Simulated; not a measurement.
composition SiGe3, cell Si16Ge48, brought to this temperature after a much hotter stage [in the run: it was liquid; mean temperature 1772 K (target 1690 K)]; MD at a mean temperature of 1772 K and a mean pressure of 0.2 GPa, 4.9 ps sampled (in preparation the cell's shape was held), k-points: one point, (1/4, 1/4, 1/4), no spin polarisation or spin-orbit coupling.

Prepared at the same level. The atoms began on random sites, so units and networks may differ from a laboratory melt's. Atoms moved only 1.5 Å² (mean square) in the short hot stage, but diffused freely in the sampled liquid (34 Å² for Si, 38 Å² for Ge). On the run's last frame a denser k-mesh moved the forces by 0.095 eV/Å rms, the static pressure by 0.08 GPa and the free energy by 7 meV/atom, which is about how far such values are converged. Warnings of the run: stress scf threshold loose, symmetry auto disabled.

Estimate the volume per atom; density; coordination of Si (bonds up to Ge-Si 3.54, Si-Si 3.46 Å); Si-Ge-Si angle; first peak of g(Si-Si) that PBE returns for this input.


The volume per atom is 23.4 Å³ and the density comes out as 4.37 g/cm³. The coordination of Si (bonds up to Ge-Si 3.54, Si-Si 3.46 Å) is 7.5 (7-fold 29 %, 8-fold 27 %, 6-fold 17 %), the Si-Ge-Si angle is mean 92°, spread 35°, most frequent near 50° and the first peak of g(Si-Si) comes out as 2.42 Å, height 3.9.
